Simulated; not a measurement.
Consider the energy of the reaction as written. Reaction: 2 cell B → cell A + Al (fcc). Negative: the products are lower in energy.

Cell A: cell B doubled along a, with one vacancy next to a grain-boundary plane, composition Al75, 2.61 g/cm³, with a, b and their angle held at those of Al (fcc, Fm-3m); spin state with PBE: run without spin, k-point mesh 5×6×2.
```
Al
1.0
    8.08113     0.00000     0.00000
    0.00000     6.38869    -0.00669
    0.00000    -0.02663    24.94736
Al
75
Direct
  0.00000   0.40458   0.06496
  0.00000   0.60479   0.21334
  0.24962   0.67857   0.01141
  0.25014   0.10017   0.08440
  0.24974   0.90222   0.18663
  0.25038   0.30471   0.23942
  0.25000   0.50499   0.13574
  0.00000   0.00711   0.01288
  0.00000   0.79900   0.10882
  0.00000   0.19945   0.16376
  0.00000   0.40919   0.31699
  0.24837   0.70723   0.29125
  0.24773   0.11149   0.34294
  0.24917   0.90473   0.44322
  0.25290   0.31461   0.50973
  0.23907   0.50846   0.39659
  0.00000   0.00485   0.26620
  0.00000   0.81124   0.37097
  0.00000   0.22593   0.42407
  0.00000   0.58335   0.54646
  0.00000   0.39455   0.70920
  0.24841   0.89290   0.58082
  0.24910   0.09640   0.68246
  0.24934   0.69554   0.73459
  0.24279   0.49179   0.62925
  0.00000   0.98549   0.51176
  0.00000   0.19966   0.60418
  0.00000   0.79316   0.65607
  0.00000   0.59549   0.81231
  0.00000   0.39868   0.96071
  0.25060   0.29517   0.78631
  0.24968   0.89423   0.83890
  0.24970   0.09433   0.94118
  0.24986   0.49840   0.89021
  0.00000   0.99351   0.75998
  0.00000   0.19189   0.86204
  0.00000   0.79322   0.91711
  0.50000   0.40676   0.06482
  0.50000   0.60483   0.21369
  0.75038   0.67857   0.01141
  0.74986   0.10017   0.08440
  0.75026   0.90222   0.18663
  0.74962   0.30471   0.23942
  0.75000   0.50499   0.13574
  0.50000   0.00747   0.01307
  0.50000   0.79947   0.10938
  0.50000   0.20064   0.16312
  0.50000   0.40883   0.31799
  0.50000   0.60269   0.46091
  0.75163   0.70723   0.29125
  0.75227   0.11149   0.34294
  0.75083   0.90473   0.44322
  0.74710   0.31461   0.50973
  0.76093   0.50846   0.39659
  0.50000   0.00832   0.26455
  0.50000   0.81169   0.36418
  0.50000   0.20727   0.41858
  0.50000   0.59041   0.56373
  0.50000   0.39614   0.70860
  0.75159   0.89290   0.58082
  0.75090   0.09640   0.68246
  0.75066   0.69554   0.73459
  0.75721   0.49179   0.62925
  0.50000   0.99247   0.51281
  0.50000   0.19805   0.60707
  0.50000   0.79865   0.66016
  0.50000   0.59619   0.81227
  0.50000   0.40026   0.96075
  0.74940   0.29517   0.78631
  0.75032   0.89423   0.83890
  0.75030   0.09433   0.94118
  0.75014   0.49840   0.89021
  0.50000   0.99632   0.76110
  0.50000   0.19282   0.86250
  0.50000   0.79374   0.91703
```

Cell B: a periodic bicrystal of fcc Al with two symmetric tilt grain boundaries, composition Al38, 2.63 g/cm³, with a, b and their angle held at those of Al (fcc, Fm-3m); spin state with PBE: run without spin, k-point mesh 9×6×2.
```
Al
1.0
    4.04057     0.00000     0.00000
    0.00000     6.38870     0.00067
    0.00000     0.00273    25.08062
Al
38
Direct
  0.00000   0.40135   0.06403
  0.00000   0.59951   0.21125
  0.50000   0.67651   0.01228
  0.50000   0.09513   0.08320
  0.50000   0.89730   0.18473
  0.50000   0.29958   0.23703
  0.50000   0.50105   0.13391
  0.00000   0.00448   0.01251
  0.00000   0.79478   0.10742
  0.00000   0.19527   0.16155
  0.00000   0.40049   0.31374
  0.00000   0.59865   0.46096
  0.50000   0.70042   0.28795
  0.50000   0.10270   0.34026
  0.50000   0.90487   0.44178
  0.50000   0.32349   0.51271
  0.50000   0.49895   0.39108
  0.00000   0.00000   0.26249
  0.00000   0.80473   0.36343
  0.00000   0.20522   0.41757
  0.00000   0.59931   0.56405
  0.00000   0.40057   0.71124
  0.50000   0.90530   0.58320
  0.50000   0.10286   0.68474
  0.50000   0.70044   0.73703
  0.50000   0.49924   0.63391
  0.00000   0.99552   0.51247
  0.00000   0.20556   0.60738
  0.00000   0.80499   0.66157
  0.00000   0.59943   0.81374
  0.00000   0.40069   0.96093
  0.50000   0.29956   0.78795
  0.50000   0.89714   0.84025
  0.50000   0.09470   0.94178
  0.50000   0.50076   0.89107
  0.00000   0.00000   0.76249
  0.00000   0.19501   0.86342
  0.00000   0.79444   0.91760
```

Reference: Al (fcc, Fm-3m), 1 atom in the cell, the relaxed perfect crystal repeated, atoms not moved again, k-point mesh 9×6×57 on the run's own vectors.

Computed with an electronic-structure code (plane waves, PAW), its PAW set soft_1, cutoff 420 eV, 500 eV for r2SCAN. The structures are at rest with PBE, within the held lattices; other levels are single points on them. Neutral cells; Fermi-Dirac smearing of at most 0.10 eV in the solids, energies taken to zero width. The lattices are those relaxed with PBE or held as stated, so at other levels the solids can be strained, which adds to the spread. Larger cells are relaxed from a start prepared with the learned potential CHGNet, on a coarser mesh till forces fall under 0.03 eV/Å, which some starts already meet. A dispersion term (D3(BJ), or D4 for r2SCAN) was computed beside these levels and is taken off wherever the name lacks it. Space groups of crystals are read within 0.01 Å. Static lattices, no vibrational contributions. Cells are local rest points, mostly with their start's symmetry. No correction for cell size. The cells' k-point meshes differ in density, so the last digit is unsettled. Cell A has symmetry Pm within 0.02 Å and got no random move, so less symmetric positions, which may lie lower, weren't tried. Cell B has symmetry Pmma within 0.02 Å and got no random move, so less symmetric positions, which may lie lower, weren't tried.

Question: What is the computed value (PBE)?

Answer: 0.52 eV, for 2 cell B → cell A + Al (fcc).

Question: What do the other levels give, and how wide is the spread?

Answer: 
```tsv
Method	value (eV)	less PBE
r2SCAN	0.62	0.10
```

The two levels span 0.10 eV, with r2SCAN giving the higher energy to form this grain-boundary vacancy.

The program is a first-principles code.
